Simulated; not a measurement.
CsPbBr3 with two functionals, uniaxial strain ε_xx = +4.18 %

Take CsPbBr3 in the cubic perovskite structure (space group Pm-3m, No. 221; a = 6.0028 Å) as the base. Axes: x, y, z lie along the cube axes.

(Cell as relaxed with PBE.)

Levels (PAW): PBE (420 eV, without spin-orbit coupling); PBEsol (420 eV, no spin-orbit coupling).

Each level relaxes its own structure.

```tsv
base	PBE	PBEsol
volume per atom	43.26 Å³	40.50 Å³
lattice parameter a	6.003 Å	5.872 Å
band gap	1.78 eV	1.43 eV
```

Perturbation: the cell is stretched by 4.18 % along x with no lateral relaxation, atoms relaxed at fixed cell.

```csv
quantity,PBE,PBEsol
hole mass,"0.25 mₑ along x, 0.18 mₑ across (at R)",___
"pressure (mean of the normal stresses, compression positive)",-0.63 GPa,___
electron mass,"0.11 mₑ along x, 0.84 mₑ across (at R)",___
energy relative to the base (free energy F),+8.5 meV/atom,___
band gap,1.75 eV,___
```

Problem. Given the PBE results, estimate those of PBEsol.

Solution. 
- hole mass, PBEsol: 0.19 mₑ along x, 0.14 mₑ across (at R)
- pressure (mean of the normal stresses, compression positive), PBEsol: -0.72 GPa
- electron mass, PBEsol: 0.091 mₑ along x, 0.73 mₑ across (at R)
- energy relative to the base (free energy F), PBEsol: +9.7 meV/atom
- band gap, PBEsol: 1.41 eV

PBE's pressure lies 0.096 GPa above PBEsol's; PBE's energy relative to the base lies 1.2 meV/atom below PBEsol's; PBE's band gap lies 0.34 eV above PBEsol's. Neither level is exact; PBEsol is the comparison here, not a measurement.

Spin-orbit coupling, missing from the scalar runs, can matter with Pb. Masses are band curvatures over ±0.01 Å⁻¹ around the edge. No phonon test of stability was made. Many cubic perovskites are stable only at high temperature; tilts and polar distortions were not tested. This is not the structure that CsPbBr3 has at room temperature and ambient pressure.
